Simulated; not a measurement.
Consider a 16-atom cell of (Zn,Cd)Se started in the wurtzite structure, site fractions Zn 0.500, Cd 0.500, short-range order -0.17 among the nearest mixed sites of the first mixed sublattice (0 is random, a negative value favours unlike neighbours), space group P1 at the end. Its start:

```xyz
16
Lattice="8.3974 -0.0017 -0.0002 -0.0014 7.2770 -0.0005 -0.0002 -0.0005 6.9695" Properties=species:S:1:pos:R:3 pbc="T T T"
Cd    -0.0469     2.4230     0.0130
Zn     4.2560     2.3902     0.0056
Zn     2.1557     6.0660     0.0213
Zn     6.2488     6.1207    -0.0183
Cd     2.1388     1.1791     3.5282
Zn     6.2521     1.2044     3.4436
Cd     4.2597     4.8276     3.5665
Cd    -0.0751     4.9020     3.5514
Se    -0.1118     2.3672     2.6844
Se     4.3000     2.3770     2.4889
Se     2.1133     5.9995     2.4796
Se     6.2649     6.2117     2.4643
Se     2.2162     1.1602     6.1965
Se     6.1949     1.1560     5.9729
Se     4.2202     4.8053     6.2260
Se    -0.0152     5.0122     6.2124
```

The mixing enthalpy is taken against the end members in the wurtzite type (which need not be the stable form of ZnSe), relaxed in the same cell and mesh.

Computed with PBE (plane waves to 420 eV, PAW). Scalar-relativistic, without spin–orbit coupling; PBE gaps are too small against experiment. Its k-point mesh 3×4×4, Fermi–Dirac width 0.01 eV.

Task: Predict the alloy's volume, bond lengths, mixing enthalpy and gap.

Result: 
```
Quantity                                                                                                Value
----------------------------------------------------------  -------------------------------------------------
volume per atom                                                                                      26.51 Å³
Cd–Se bonds (within 1.22 times the sum of covalent radii)        2.668 Å on average, from 2.646 to 2.698 (16)
Se–Zn bonds (within 1.22 times the sum of covalent radii)        2.503 Å on average, from 2.466 to 2.534 (16)
mixing enthalpy per site of the mixed sublattice                                                       22 meV
departure of the mean lattice parameter from Vegard's line  under 0.15 %, inside the noise of the relaxations
PBE gap over the mesh and listed points off it                                                        0.75 eV
```
